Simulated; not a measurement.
```xyz
28
Lattice="3.0960 -0.0004 0.0828 1.5481 2.6820 0.0498 0.5708 -1.0056 36.6224" Properties=species:S:1:pos:R:3 pbc="T T T"
C      3.9174     1.4701     1.0495
C      2.3219     2.3555     3.4970
C      2.2567     0.5590     6.0227
C      3.7357     1.4449     8.5933
C      2.1155     2.3314    11.0805
C      2.0412     0.5355    13.5854
Si     3.8873     1.4634     2.8815
Si     2.2737     2.3492     5.3892
Si     2.2052     0.5530     7.9099
Si     3.6809     1.4393    10.4808
Si     2.0577     2.3258    12.9711
Si     1.9863     0.5307    15.4943
Si     3.4622     1.4191    18.0660
Si     3.3072     1.4058    23.1296
Si     3.3817    -0.3754    20.5935
Si     1.6863     0.5050    25.6160
C      3.4004     1.4145    19.9614
C      3.2518     1.4007    25.0211
C      3.3248    -0.3805    22.4919
C      1.9316     0.5269    17.4078
Si     3.1653     1.3915    28.1903
Si     3.0353     1.3760    33.2519
Si     3.0994    -0.4043    30.7155
Si     1.4254     0.4737    35.7544
C      3.1158     1.3858    30.0818
C      2.9902     1.3696    35.1481
C      3.0514    -0.4102    32.6133
C      1.6340     0.4995    27.5138
```

The first 12 atoms are the substrate (SiC-3C), the rest the film (SiC-4H).

Levels used, each named beside its values: PBE (plane waves to 420 eV, PAW); HSE06 (plane waves to 420 eV, PAW). Geometries and values that name no level are of the first. Scalar-relativistic, without spin–orbit coupling; PBE gaps are too small against experiment. Its k-point mesh 9×9×1, Fermi–Dirac width 0.05 eV. HSE06 ran on meshes of its own (7×7×7, 6×6×2); its edges and gaps are taken over the mesh and over extra points off it, mostly where PBE has its edges.

Q: Describe the bonding at the interfaces and give the band alignment.

A: A periodic stack without vacuum, 4H silicon carbide (0 0 1) on 3C silicon carbide (1 1 1) (film strained to the substrate, started from cuts of the bulks and a machine-learned relaxation; metallic at this level, with no gap by band count; both slabs keep the 1:1 formula): substrate slab C6Si6, film Si8C8, surface cells [[0, -1], [1, -1]] and [[0, 1], [-1, 0]], film strained by +0.1 and +0.1 %, outermost planes C/Si and C/Si as cut. The junction is hypothetical: the substrate's outermost C and Si atoms have only two neighbours each, one in the substrate and one in the film, where atoms in the bulk have four. The offsets need not be those of a fully bonded 3C/4H junction.
* **interface area**: 8.3 Å²
* **period**: 36.60 Å
* **heights between the nearest atoms of the two slabs at the two interfaces**: 1.91 and 1.83 Å
* **C–Si contacts across the interfaces within 1.22 times the sum of covalent radii**: 2, mean 1.87 Å
* **PBE gap of the stack on the mesh, by band count**: none or nearly none, so that the stack is metallic at this level
* **two interfaces**: unlike, so that offsets are their mean
* **Fermi level over the substrate's valence edge (PBE)**: +0.84 eV
* **valence offset, film less substrate (PBE, at the middle of a substrate layer that carries a field)**: +0.04 eV
* **conduction offset (PBE, at the middle of a substrate layer that carries a field)**: +0.89 eV
* **valence offset, film less substrate (HSE06 edges on the PBE line-up, at the middle of a substrate layer that carries a field)**: +0.05 eV
* **conduction offset (HSE06 edges on the PBE line-up, at the middle of a substrate layer that carries a field)**: +0.95 eV
* **spin-polarised check at this geometry**: falls back to no moment
* **slope of the mean potential energy in the substrate**: -5.9 MV/cm × e
